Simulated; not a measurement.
## Nb: energy against volume

Nb (bcc, Im-3m, 17.139 Å³/atom at rest, cube axes along x, y and z) under an equal strain ε along all three axes. LDA in a plane-wave DFT program (PAW, default set), 420 eV, 28×28×28 Γ-centred mesh, Fermi-Dirac smearing 0.10 eV; ions are relaxed within the symmetry of each cell.

Here V stands for volume and E for E less E0.

```
volume (Å³/atom)  E less E0 (meV/atom)  pressure (GPa)
----------------  --------------------  --------------
16.131                           36.75           12.85
16.379                           20.03            9.34
16.630                            8.47            6.04
16.883                            1.86            2.93
17.139                            0.00            0.00
17.397                            2.69           -2.76
17.658                            9.75           -5.35
17.922                           21.00           -7.79
18.188                           36.28          -10.09
18.728                               ?               ?
```

The 9 complete rows are fitted with the third-order Birch-Murnaghan form, a cubic in V^(-2/3), E against V. With u = V^(-2/3) - 0.151, the rows have u = 0.005636, 0.004051, 0.002487, 0.000950, -0.000567, -0.002058, -0.003529, -0.004981, -0.006408. Least squares gives E = 0.153 + 843.6·u + 1006517·u² - 742868·u³. Residuals (row less fit): 0.004, -0.009, 0.005, -0.002, 0.002, 0.004, 0.006, -0.015, 0.007; standard error 0.009 (degrees of freedom: 5). Its minimum lies at u = -0.000419, so V0 = (0.150581)^(-3/2) = 17.11. There d²E/du² = 2015000 and d³E/du³ = -4457000, so B0 = (4/9) × 17.11^(-7/3) × 2015000 × 0.160218 = 190 GPa (the last factor turns the table's units into GPa).

**Question.** What does the fit predict for E at V = 18.728, and how far is the calculated value from it?

**Answer.** u = -0.009201, so E = 0.153 + 843.6 × (-0.009201) + 1006517 × (-0.009201)² - 742868 × (-0.009201)³ = 78.180 meV/atom. The calculation gives 78.28 meV/atom, 0.100 meV/atom above the prediction (0.1 % of the range of E in the table). The row lies outside the fitted rows, so this is an extrapolation. From the scatter of the fitted rows alone, a prediction at this place has a standard error of 0.038 meV/atom, so the miss is 2.6 times that.

In a metal these values are sensitive to mesh and smearing; energies are taken to zero smearing, stresses follow the free energy. Other structures, which can take over under pressure, weren't tried. Rows are the converged runs of the series near zero and its far end; series whose fitted rows scatter by over a few per cent of the range, as at a crossing or softening among them, aren't shown in this form.
